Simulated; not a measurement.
Terminations of the (111) surface of diamond (C plane on top), measured from the surface 'H on every top atom'. Atoms come from or go to: Ag: fcc Ag, Bi: rhombohedral Bi, Ge: germanium, H: ½ H2(g). ΔE is the energy of forming the row's surface from that one (negative: more stable at these reservoirs); the vacuum level's shift is aligned on the shared bottom. No zero-point or thermal terms. These are constructed structures in small cells; real faces may alloy, dewet or reconstruct in larger ones, and not all known structures of the face are among them. Slabs of about 9 Å, Fermi-Dirac smearing of 0.025 eV. Bottom of the slabs: H caps. Relaxed from the named starts with such symmetry as they have, on meshes of like density; energies extrapolated to zero smearing; spin only where a row says so; no spin-orbit coupling, no U. Brackets mark spin-polarised runs, whose order is one that fits the cell. Where a second, spin-polarised start was run, the lower counts. A dash marks a value that is undefined for that row (no clear gap, or no work function of a gapped slab) or was not read reliably on its mesh.

Method: PBE (plane waves to 420 eV, PAW).

```csv
surface,atoms added per 1x1,ΔE per 1x1 (eV),shift of the vacuum level (eV),work function (eV)
"(√3x√3)R30° Ge adatom at T4 [spin, 0.2 μB a cell]","+0.333 Ge, -1 H",[?],1.92,4.33
(√3x√3)R30° Bi adatom at H3,"+0.333 Bi, -1 H",[?],0.59,–
"(√3x√3)R30° Ge adatom at H3 [spin, 0.2 μB a cell]","+0.333 Ge, -1 H",1.73,1.86,4.36
(√3x√3)R30° Ag adatom at H3,"+0.333 Ag, -1 H",2.53,1.61,4.20
```

Fill in the missing entries.


- (√3x√3)R30° Ge adatom at T4 [spin, 0.2 μB a cell], ΔE per 1x1 (eV): 1.60
- (√3x√3)R30° Bi adatom at H3, ΔE per 1x1 (eV): 1.59
